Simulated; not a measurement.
An unnamed-code run: SiC with a change (uniaxial strain ε_zz = +1.00 %); PBE (unnamed code; PAW; 420 eV plane waves; without spin-orbit coupling).

Input:

Unnamed-code input:
```yaml
crystal:
  lattice:
    - [0, 2.1898775114, 2.2117762865]
    - [2.1898775114, 0, 2.2117762865]
    - [2.1898775114, 2.1898775114, 0]
  atoms:
    - { symbol: Si, position: [0, 0, 0] }
    - { symbol: C, position: [0.25, 0.25, 0.25] }
basis: { ecutwfc: 420, ecutrho_ratio: 4, xc_grid: 2, fft_grid_basis: typed }
kpoints: { mp_grid: { grid: [13, 13, 13] } }
hamiltonian:
  xc: pbe
  dispersion: none
  pseudopotentials: { kind: paw }
scf: { occupations: { method: fermi_dirac, width: 0.05 }, convergence: { dr2_threshold: 0.0000000002 } }
relax: { f_tol: 0.005, max_steps: 50 }
output: { forces: true, stress: true }
checkpoint: { write: state.ck, write_every: 1000 }
```

Output:

```
Relaxation: its limit of steps is 50 (relax.max_steps)
WARN dft: RAYON_NUM_THREADS=1 ignored (pool sized by the plan → 1); use --threads N
Pseudopotentials: kind: paw
Pseudopotential: Si, paw, valence charge 4
Pseudopotential: C, paw, valence charge 4
Functional definition: PBE
Crystal: 2 atoms, lattice volume = 21.213 Å³
Basis set: ecut = 420 eV, 411 PW (Γ), exchange–correlation on 48×48×48 points (8 copies of the dense FFT grid, shifted against one another)
Bands: 8, of which v1, the nominal top of the filled ones, is band 4 counted from 1 (3 counted from 0)
Symmetry: 8 space group operations
Space group: I-4m2 (ITA 119), of the structure as read, at distance tolerance 2.8e-5 Å
k-points: 196 of 2197 (time reversal used)
Initial density: superposition of atomic densities (neutral atoms: chi_scale 0, normalization atom), corrected by the library's trained network
Initial wavefunctions: pseudopotential atomic-orbital guess
Eigensolver: davidson
Functional: x = pbe(κ = 0.804, μ = 0.2195149727645171), c = pbe(β = 0.06672455060314922)
SCF iter   1: F=—  HF=-887.157888 eV  |F-HF|=—  |Δ(HF+E_count)|=         —  Δρ=2.50e-3  dr2=1.45e-3  ethr=1.77e-3  ⟨swp⟩=5.6  Hψ=12858  notcnv=0
all-band conjugate gradients solve this SCF's bands
preconditioner: auto → none
SCF iter   2: F=—  HF=-887.157734 eV  |F-HF|=—  |Δ(HF+E_count)|=   1.54e-4  Δρ=9.43e-4  dr2=1.32e-4  ethr=1.81e-5  ⟨swp⟩=1.8  Hψ=3686  notcnv=0
SCF iter   3: F=—  HF=-887.157730 eV  |F-HF|=—  |Δ(HF+E_count)|=   4.24e-6  Δρ=3.72e-4  dr2=8.07e-6  ethr=1.65e-6  ⟨swp⟩=2.6  Hψ=2323  notcnv=0
SCF iter   4: F=—  HF=-887.157758 eV  |F-HF|=—  |Δ(HF+E_count)|=   2.86e-5  Δρ=4.39e-5  dr2=3.84e-7  ethr=1.01e-7  ⟨swp⟩=2.1  Hψ=2280  notcnv=0
SCF iter   5: F=—  HF=-887.157758 eV  |F-HF|=—  |Δ(HF+E_count)|=   2.00e-8  Δρ=3.22e-6  dr2=1.28e-9  ethr=4.80e-9  ⟨swp⟩=2.2  Hψ=2254  notcnv=0
SCF iter   6: F=-887.157758 eV  HF=-887.157758 eV  |F-HF|=2.51e-11  |Δ(HF+E_count)|=   2.02e-9  Δρ=4.80e-7  dr2=3.76e-11  ethr=2.50e-12  ⟨swp⟩=4.6  Hψ=4861  notcnv=0
SCF 1 converged in 6 iterations: F = -887.157758 eV  dr2 = 3.76e-11
relax step   1: F+E_penalty+E_count = -887.15775823 eV  Δ(F+E_penalty+E_count) = +0.000e0 eV  max|allowed force component| = 2.359e-16 eV/Å  Δτ_max = 0.0000 Å  (6 SCF iters, accepted)
the relaxation is at rest under the 8 symmetry operations that the run kept from its start: a minimum is not shown …
SCF converged after 6 iterations
Free energy (F): -887.157758 eV
Harris-Foulkes:  -887.157758 eV  (|F-HF|=2.51e-11)
Internal energy: -887.157758 eV  (E = F + TS)
E sigma→0 (E₀):  -887.157758 eV
Fermi energy:    9.908929 eV
--- Per-component energies (eV) ---
  E_band       = 26.725858
  E_kinetic    = 134.383878
  E_local      = -105.914761  (includes V_loc(G=0)·N_el)
  E_nonlocal   = 51.543716
  E_hartree    = 32.299078
  E_xc         = -105.060028
  E_vxc        = -108.792619  (∫ρ·V_xc dr)
  E_paw        = -611.974487  (= ΣΔE_a)
  E_vpaw       = -9.092479  (= ΣTr[D̂ρ^β])
  E_aug_tail   = 0.000012  (compensation charges beyond the density's cutoff)
  E_ewald      = -282.435166
  E_smearing   = -0.000000  (= −TS)
  E_closure    = -0.000000  (closes the sum)
  Σ components = -887.157758   (vs F -887.157758, Δ=0.00e0)
  [band-id]    e_kinetic+e_local+e_nonlocal+2·e_hartree+e_vxc+e_vpaw+e_augmentation_tail = 26.725902   (vs E_band 26.725858, Δ=4.46e-5)
--- Forces (eV/Å), atoms counted from 1 ---
  atom   1  Si     0.00000000    -0.00000000    -0.00000000
  atom   2  C     -0.00000000    -0.00000000     0.00000000
  max |Σ_I F_I| component: 3.47e-17 eV/Å
--- Stress (GPa, compression-positive) ---
       -1.220287       0.000000      -0.000000
       -0.000000      -1.220287       0.000000
       -0.000000       0.000000      -3.814880
  P = ⅓ Tr σ = -2.0852 GPa (-20.852 kbar)
  The stress holds the Pulay correction. Without it, at fixed plane waves, as pw.x and ABINIT print it: P = -2.3669 GPa
  The stress includes an estimate of the error left by incomplete SCF convergence (largest component -0.0001 GPa).
--- Band table ---
  band table: none
--- Relaxed structure (1 steps of the walk, 1 accepted, 0 SCFs on fresh bases) ---
  F+E_penalty+E_count = -887.15775823 eV   max|allowed force component| = 2.359e-16 eV/Å
  atoms:
    - { symbol: Si, position: [0.0, 0.0, 0.0] }
    - { symbol: C, position: [0.25, 0.25, 0.25] }
```

No phonon test of stability was made. The cell was made from SiC in the zinc blende structure (space group F-43m, No. 216) by this change: uniaxial strain ε_zz = +1.00 %.
